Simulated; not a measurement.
We look at the formation energy of LaC2 (I4/mmm) from the elements. Reaction: La (P6₃/mmc) + 2 C (graphite) → LaC2 (I4/mmm). Negative: the products are lower in energy. The value is per atom of the solid.

LaC2 (I4/mmm), 3 atoms in the cell, k-point mesh 10×10×10 on the run's own vectors.
```
CELL_PARAMETERS angstrom
      3.91237     0.00000     0.00000
      0.00000     3.91237     0.00000
     -1.95619    -1.95619     3.27180
ATOMIC_POSITIONS crystal
  La 0.00000 0.00000 0.00000
  C  0.40114 0.40114 0.80228
  C  0.59886 0.59886 0.19772
```

La (P6₃/mmc), 4 atoms in the cell, k-point mesh 18×18×6 on the run's own vectors. Conventional cell: a = 3.673 Å, b = 3.673 Å, c = 11.797 Å, α = 90.00°, β = 90.00°, γ = 120.00°.

C (graphite, P6₃/mmc), 4 atoms in the cell, k-point mesh 18×18×6 on the run's own vectors. Conventional cell: a = 2.465 Å, b = 2.465 Å, c = 6.741 Å, α = 90.00°, β = 90.00°, γ = 120.00°.

Plane-wave PAW calculations with the program, its PAW set soft_1, cutoff 420 eV, 500 eV for r2SCAN. The structures are at rest with PBE+D3(BJ); other levels are single points on them. Neutral cells; Fermi-Dirac smearing of at most 0.10 eV in the solids, energies taken to zero width. The lattices are those relaxed with PBE+D3(BJ), so at other levels the solids can be strained, which adds to the spread. A dispersion term (D3(BJ), or D4 for r2SCAN) was computed beside these levels and is taken off wherever the name lacks it. Nuclei at rest; no vibrational terms. The runs are scalar-relativistic, without spin-orbit coupling.

Problem. Estimate the value that r2SCAN+D4 returns for this input.

Solution. -0.33 eV/atom, for La (P6₃/mmc) + 2 C (graphite) → LaC2 (I4/mmm).

Problem. How does the value move with the functional?

Solution. 
```tsv
Level	value (eV/atom)	less r2SCAN+D4
PBE	-0.17	0.16
PBE+D3(BJ)	-0.16	0.17
```

The levels shown span 0.17 eV/atom, from r2SCAN+D4 (-0.33) to PBE+D3(BJ) (-0.16).
